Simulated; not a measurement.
```xyz
12
Lattice="2.7219 0.0000 0.0000 -1.3610 2.3573 0.0000 0.0000 0.0000 25.8410" Properties=species:S:1:pos:R:3 pbc="T T T"
Ru     0.0000     0.0000     0.0000
Ru     0.0000     1.5715     2.1840
Ru     0.0000     0.0000     4.3044
Ru     0.0000     1.5715     6.4602
Ru     0.0000     0.0000     8.6161
Ru     0.0000     1.5715    10.7365
Ru     0.0000     0.0000    12.9205
Ru     0.0000     3.1430    15.1045
Ru     0.0000     0.0000    17.2248
Ru     0.0000     3.1430    19.3807
Ru     0.0000     0.0000    21.5366
Ru     0.0000     3.1430    23.6570
```

Computed with PBE (plane waves to 420 eV, PAW). Spin–orbit coupling is left out; the runs are not spin-polarised. Its k-point mesh 27×27×4, Fermi–Dirac width 0.1 eV.

Q: This stack holds a planar fault. Which, and at what energy?

A: 2 × I1 fault in 2H of Ru, layers chhhhhchhhhh; about 335 mJ/m² each.
